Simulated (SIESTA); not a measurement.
# Input and output of a self-consistent single point for the (001) slab of CaBr2 (cut from a parent of space group no. 58; 12 atoms in the cell) (SIESTA)

Level of theory: SIESTA with GGA PBEsol, numerical atomic orbitals TZP, PseudoDojo PBEsol standard norm-conserving potentials (rewritten from UPF to PSML).

Input as run:

```
# files in the folder: Ca.psml Br.psml (PseudoDojo PBEsol standard)
SystemName  CaBr2
SystemLabel siesta

NumberOfAtoms                12
NumberOfSpecies              2
%block ChemicalSpeciesLabel
  1 20 Ca
  2 35 Br
%endblock ChemicalSpeciesLabel
LatticeConstant              6.688245 Ang
%block LatticeVectors
     1.000000000    0.000000000    0.000000000
     0.000000000    1.037650086    0.000000000
     0.000000000    0.000000000    3.077248217
%endblock LatticeVectors
AtomicCoordinatesFormat      Bohr
%block AtomicCoordinatesAndAtomicSpecies
     0.000000000    0.000000000   17.373782602  1
     6.319475652    6.557404455   13.228079654  1
     3.481399137    4.294706473   17.373782602  2
     9.157552168    8.820102436   17.373782602  2
     9.800874789    2.262697981   13.228079654  2
     2.838076515   10.852110928   13.228079654  2
     0.000000000    0.000000000   25.665110710  1
     6.319475652    6.557404455   21.519407763  1
     3.481399137    4.294706473   25.665110710  2
     9.157552168    8.820102436   25.665110710  2
     9.800874789    2.262697981   21.519407763  2
     2.838076515   10.852110928   21.519407763  2
%endblock AtomicCoordinatesAndAtomicSpecies

XC.functional                GGA
XC.authors                   PBEsol
PAO.BasisSize                TZP
PAO.EnergyShift              0.01 Ry
MeshCutoff                   300 Ry
%block kgrid.MonkhorstPack
    2   0   0  0.0
    0   2   0  0.0
    0   0   1  0.0
%endblock kgrid.MonkhorstPack
OccupationFunction           FD
ElectronicTemperature        50.0 meV

MaxSCFIterations             150
SCF.Mixer.Method             Pulay
SCF.Mixer.Weight             0.2
SCF.Mixer.History            8
SCF.DM.Tolerance             1.0E-05
Diag.ParallelOverK           true
WriteForces                  true
Charge.Mulliken              end
```

Output (repeated stretches shortened):

```
reinit: Reading from file input.fdf

reinit: System Name: CaBr2
reinit: System Label: siesta

coor:   Atomic-coordinates input format  =     Cartesian coordinates
coor:                                            (in Bohr units)

siesta: Atomic coordinates (Bohr) and species
siesta:      0.00000   0.00000  17.37378  1        1
siesta:      6.31948   6.55740  13.22808  1        2
siesta:      3.48140   4.29471  17.37378  2        3
siesta:      9.15755   8.82010  17.37378  2        4
siesta:      9.80087   2.26270  13.22808  2        5
siesta:      2.83808  10.85211  13.22808  2        6
siesta:      0.00000   0.00000  25.66511  1        7
siesta:      6.31948   6.55740  21.51941  1        8
siesta:      3.48140   4.29471  25.66511  2        9
siesta:      9.15755   8.82010  25.66511  2       10
siesta:      9.80087   2.26270  21.51941  2       11
siesta:      2.83808  10.85211  21.51941  2       12

siesta: System type = slab

initatomlists: Number of atoms, orbitals, and projectors:     12   176   216

siesta: ******************** Simulation parameters ****************************
redata: Spin configuration                          = none
redata: Time-Reversal Symmetry                      = T
redata: Number of Atomic Species                    =        2
redata: Mesh Cutoff                                 =   300.0000 Ry
redata: Net charge of the system                    =     0.0000 |e|
redata: Min. number of SCF Iter                     =        0
redata: Max. number of SCF Iter                     =      150
redata: SCF convergence failure will abort job
redata: SCF mix quantity                            = Hamiltonian
redata: Mix DM or H after convergence               =   F
redata: Recompute H after scf cycle                 =   F
redata: Mix DM in first SCF step                    =   T
redata: No kicks to SCF
redata: DM Mixing Weight for Kicks                  =     0.5000
   [... lines left out ...]
diag: Parallel distribution                         =     1 x     1
diag: Used triangular part                          = Lower
diag: Absolute tolerance                            =  0.100E-15
diag: Orthogonalization factor                      =  0.100E-05
diag: Memory factor                                 =  1.0000

superc: Internal auxiliary supercell:     3 x     3 x     1  =       9
superc: Number of atoms, orbitals, and projectors:    108   1584   1944

                        Single-point calculation

superc: Internal auxiliary supercell:     3 x     3 x     1  =       9
superc: Number of atoms, orbitals, and projectors:    108   1584   1944

outcell: Unit cell vectors (Ang):
        6.688245    0.000000    0.000000
        0.000000    6.940058    0.000000
        0.000000    0.000000   20.581390

outcell: Cell vector modules (Ang)   :    6.688245    6.940058   20.581390
outcell: Cell angles (23,13,12) (deg):     90.0000     90.0000     90.0000
outcell: Cell volume (Ang**3)        :    955.3224
new_DM -- step:     1
Initializing Density Matrix...

Attempting to read DM from file... Failed...
DM filled with atomic data:

InitMesh: MESH = 72 x 80 x 216 = 1244160
InitMesh: Mesh cutoff (required, used) =   300.000   304.411 Ry

stepf: Fermi-Dirac step function
        iscf     Eharris(eV)        E_KS(eV)     FreeEng(eV)     dDmax    Ef(eV) dHmax(eV)
   scf:    1    -7642.121609    -7634.188701    -7634.188701  1.658561 -4.073058  4.324281
   scf:    2    -7635.478274    -7634.868491    -7634.868491  0.072969 -4.658454  3.080512
   scf:    3    -7635.643884    -7635.366676    -7635.366676  0.131560 -3.624011  0.843706
   scf:    4    -7635.410285    -7635.394874    -7635.394874  0.013531 -3.883905  0.335866
   scf:    5    -7635.393386    -7635.396316    -7635.396316  0.014041 -3.318194  0.151210
   scf:    6    -7635.401650    -7635.399606    -7635.399606  0.008467 -3.321749  0.025030
   scf:    7    -7635.399843    -7635.399758    -7635.399758  0.002222 -3.332527  0.006287
   scf:    8    -7635.399770    -7635.399765    -7635.399765  0.000625 -3.332132  0.002554
   scf:    9    -7635.399766    -7635.399766    -7635.399766  0.000211 -3.330673  0.001338
   scf:   10    -7635.399766    -7635.399766    -7635.399766  0.000098 -3.330860  0.000227
   scf:   11    -7635.399766    -7635.399766    -7635.399766  0.000039 -3.330906  0.000034
   scf:   12    -7635.399766    -7635.399766    -7635.399766  0.000003 -3.330898  0.000015
SCF Convergence by DM+H criterion
max |DM_out - DM_in|         :     0.0000028297
max |H_out - H_in|      (eV) :     0.0000152671
SCF cycle converged after 12 iterations

Using DM_out to compute the final energy and forces

siesta: E_KS(eV) =            -7635.3998

siesta: E_KS - E_eggbox =     -7635.3998

siesta: Atomic forces (eV/Ang):
     1    0.000000    0.000000   -0.202913
     2    0.000000   -0.000000    1.029574
     3   -0.044074    0.086994   -0.112826
     4    0.044074   -0.086994   -0.112826
     5   -0.269946    0.332035   -0.293565
     6    0.269946   -0.332035   -0.293565
     7    0.000000    0.000000   -1.029574
     8   -0.000000   -0.000000    0.202913
     9   -0.269946   -0.332035    0.293565
    10    0.269946    0.332035    0.293565
    11   -0.044074   -0.086994    0.112826
    12    0.044074    0.086994    0.112826
   Tot   -0.000000   -0.000000   -0.000000
   Max    1.029574
   Res    0.305893    sqrt( Sum f_i^2 / 3N )
   Max    1.029574    constrained

Stress tensor Voigt[x,y,z,yz,xz,xy] (kbar):       10.10       12.28        3.28       -0.00       -0.00       -0.00
(Free)E + p*V (eV/cell)    -7640.5001
Target enthalpy (eV/cell)    -7635.3998

siesta: Program's energy decomposition (eV):
siesta: Ebs     =     -1642.939235
siesta: Eions   =     12337.554479
siesta: Ena     =      3306.529949
siesta: Ekin    =      2385.309467
siesta: Enl     =       851.186297
siesta: Eso     =         0.000000
siesta: Edftu   =         0.000000
siesta: DEna    =        68.701537
siesta: DUscf   =         3.491639
siesta: DUext   =         0.000000
siesta: Ex      =     -1756.857386
siesta: Ec      =      -156.206790
siesta: Exc     =     -1913.064176
siesta: Eharris =     -7635.399766
siesta: Etot    =     -7635.399766
siesta: FreeEng =     -7635.399766

siesta: Atomic forces (eV/Ang):
siesta:      1    0.000000    0.000000   -0.202913
siesta:      2    0.000000   -0.000000    1.029574
siesta:      3   -0.044074    0.086994   -0.112826
siesta:      4    0.044074   -0.086994   -0.112826
siesta:      5   -0.269946    0.332035   -0.293565
siesta:      6    0.269946   -0.332035   -0.293565
   [... lines left out ...]
siesta: Cell volume =        955.322432 Ang**3
siesta:          -8.55373723         -7.03734534  kBar
   [... lines left out ...]

              0.002
   9  7.345   1.723  -0.009   0.121   1.934   2.057   1.992  -0.158  -0.139
             -0.160   0.027  -0.061   0.004   0.006   0.002   0.003   0.002

              0.002
  10  7.345   1.723  -0.009   0.121   1.934   2.057   1.992  -0.158  -0.139
             -0.160   0.027  -0.061   0.004   0.006   0.002   0.003   0.002

              0.002
  11  7.254   1.664  -0.031   0.184   1.917   1.706   1.962  -0.165  -0.179
             -0.167   0.077   0.216   0.047   0.006   0.005   0.003   0.005

              0.004
  12  7.254   1.664  -0.031   0.184   1.917   1.706   1.962  -0.165  -0.179
             -0.167   0.077   0.216   0.047   0.006   0.005   0.003   0.005

              0.004

mulliken: Qtot =       96.000

Mulliken Atomic Populations:
Atom #   charge [q] valence [e]  Species
     1     0.412413    9.587587  Ca
     2     0.786990    9.213010  Ca
     3    -0.254380    7.254380  Br
     4    -0.254380    7.254380  Br
     5    -0.345321    7.345321  Br
     6    -0.345321    7.345321  Br
     7     0.786990    9.213010  Ca
     8     0.412413    9.587587  Ca
     9    -0.345321    7.345321  Br
    10    -0.345321    7.345321  Br
    11    -0.254380    7.254380  Br
    12    -0.254380    7.254380  Br
 Total    -0.000000

siesta: Electric dipole (a.u.)  =    0.000000    0.000000    0.000000
siesta: Electric dipole (Debye) =    0.000000    0.000000    0.000000
```

The run converged in 12 iterations.

The starting cell comes from a database of computed structures (which also holds hypothetical and non-ambient phases and stackings), without a prior relaxation at this level. The slab is cut from that crystal, and its faces are unrelaxed. Its lattice was rescaled by up to half a per cent. Spin polarisation is off, though cut faces can carry moments; a gap of a slab can lie between surface states. Values carry the incompleteness of an atom-centred basis. Forces in this geometry exceed 1 eV/Å.
